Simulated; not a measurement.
The starting structures come from a database of crystals and need not be the phases stable at ambient conditions.

 Where the default PAW files enter, the runs use the earlier of the program's two default sets.

Consider the following.

```
HfO4Si
1.0
    5.96449     0.00000     0.00000
    0.00000     6.55340     0.00000
    2.98224    -3.27670     3.27670
Hf Si O
2 2 8
Direct
  0.00000   0.00000   0.00000
  0.75000   0.50000   0.00000
  0.25000   0.50000   0.00000
  0.50000   0.00000   0.00000
  0.68080   0.81489   0.00000
  0.24569   0.68511   0.37022
  0.68080   0.18511   0.00000
  0.61591   0.31489   0.62978
  0.06920   0.68511   0.00000
  0.13409   0.18511   0.37022
  0.06920   0.31489   0.00000
  0.50431   0.81489   0.62978
```

Space group of this cell: I4_1/amd. The cell is taken as given; by r2SCAN its mean pressure is 2.1 GPa.

Level of theory: r2SCAN (plane waves, PAW).

The current runs along the normal of the first two printed vectors; no spin-orbit coupling. Scaled by the factor s: all lengths (ions clamped). Meshes 10×10×10 and 6×6 across the current in all rows.

| s | mean pressure (GPa) | slowest mid-gap decay constant κ (1/Å) |
|---|---|---|
| 0.98 | 20.4 | 0.435 |
| 1.00 | 2.1 | 0.419 |
| 1.02 | -11.8 | ? |

Question: Take the slope of the slowest mid-gap decay constant κ against ln s from the two given rows, extrapolate to s = 1.02, and say what the run there gives.

Answer: Slope = (0.435 − 0.419) / ln 0.98 = -0.792 1/Å. The line gives 0.419 + (-0.792) × ln 1.02 = 0.403 1/Å. The run gives 0.401 1/Å. The difference from the line is no larger than rounding and the run's coarse energy grid can cause, so these rows show no clear curvature.
